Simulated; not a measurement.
SiS2: electrons 7.0×10^21 cm⁻³

Start from SiS₂ (space group Ibam, No. 72; a = 6.366 Å, b = 11.127 Å, c = 5.593 Å; made of chains).

The change: 1.39 electrons added to each primitive cell, a density of 7.0×10^21 cm⁻³, with a uniform compensating background at fixed cell and a 300 K Fermi–Dirac width.

Computed with DFT with PBE, PAW potentials and a 420 eV plane-wave cutoff, without spin-orbit coupling. Settings: 11×11×11 k-points, 0.0259 eV Fermi–Dirac smearing.

The gap between the host's bands drops by 0.283 eV, from 3.10 eV to 2.81 eV and the gap stays indirect, with both edges at nearly the same k-points as in the undoped crystal: the valence edge on Σ₀–Γ and the conduction edge on G₀–X. The largest internal atomic displacement amounts to 0.074 Å and the Fermi level relative to the doped band's edge (positive inside the band; to 0.05 eV) comes out as +0.45 eV.

Charged cell with a jellium background: band edges are those of the host's band count, energies are not comparable with the neutral cell, and many-body gap narrowing is missing. Whether these cells are dynamically stable was not tested. No dispersion term is included, though the crystal is made of layers, chains or molecules, so its spacings can come out too wide.
